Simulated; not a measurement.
Start from HgI$_{2}$ in the 2H-MoS2 type structure (space group P6_3/mmc, No. 194; a = 4.166 Å, c = 14.183 Å; a hypothetical phase, not in the database extracts checked).

The values are results of PBE-D3(BJ), scalar-relativistic without spin-orbit coupling, earlier PAW set, not measurements.

For the base:

The density is 7.08 g/cm³ and the band gap comes out as 0.34 eV.

Now apply this change: the layers are restacked (one layer a cell, next layer not shifted, start P-6m2; a/√3 is a third of the long diagonal of a hexagonal layer's cell, and shifts in brackets are in units of the in-plane vectors) and relaxed.

Starting cell:

```xyz
3
Lattice="-2.0831 -3.6080 0.0000 -2.0831 3.6080 0.0000 0.0000 0.0000 -7.0914" Properties=species:S:1:pos:R:3 pbc="T T T"
I     -2.0831    -1.2027     0.0000
Hg    -2.0831     1.2027    -5.1785
I     -2.0831    -1.2027    -3.2656
```

Q: What does the calculation give for the density after the change?

A: The density falls by 0.73 g/cm³ to 6.35 g/cm³.

Q: What does the calculation give for the band gap after the change?

A: The band gap increases by 0.225 eV (0.34 eV → 0.56 eV).

Q: Estimate the effect on the gap character.

A: The gap character (in this cell's own zone, which can be folded) is indirect, K → M.

With Hg and I present, leaving out spin-orbit coupling can change the band edges. No phonon test of stability was made. k-point labels follow each cell's own Brillouin zone.
